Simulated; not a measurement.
CuI (P6_3mc), PBEsol with spin-orbit coupling, rigid bands: N_v = 1.52e19 cm⁻³ at 300 K and a hole conductivity mass of 0.648 mₑ along x (a = (4.19, 0.00, 0.00) Å; b = (-2.09, 3.63, 0.00) Å; c = (0.00, 0.00, 6.90) Å).

### Question
For 1e17 holes per cm³ at 300 K, place the Fermi level, estimate the Seebeck coefficient of a parabolic band with constant τ, and give mobility and conductivity for τ = 20 fs.

### Answer
The level lies k_BT ln(N_v/p) = 0.130 eV above the valence-band maximum. S ≈ +(k_B/e)[ln(N_v/p) + 5/2] = 648 μV/K, against 669 μV/K from the full bands (mean over directions). μ = eτ/m = 54.3 cm²/(V·s) and σ = peμ = 0.870 S/cm. τ is assumed, not computed.

Band transport and this doping are assumed; polarons and phonon drag are left out.

Formula and space group known from diffraction (Crystallography Open Database), not checked to be the room-temperature form: CuI (P6_3mc).
